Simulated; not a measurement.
Consider CdSe in the zinc blende structure (space group F-43m, No. 216; a = 6.133 Å). Axes: x, y, z lie along the cube axes.

All numbers come from r2SCAN (PAW, scalar-relativistic without spin-orbit coupling).

A first run, uniaxial strain ε_zz = +0.70 %, gives secant values C11 ≈ 63 GPa and C12 ≈ 45 GPa from its stress. A second run applies isotropic strain +0.56 %.

Task: What does linear elasticity predict for the bulk modulus −ΔP/(ΔV/V₀) in the second run, and what does the run give?

Result: Linear elasticity: (C11 + 2 C12)/3 = 51 GPa. The run gives 49 GPa; any difference comes from nonlinear terms at these strains and numerical noise.

Relaxations keep the symmetry of their start, so a distortion to a lower symmetry or another phase is not found.
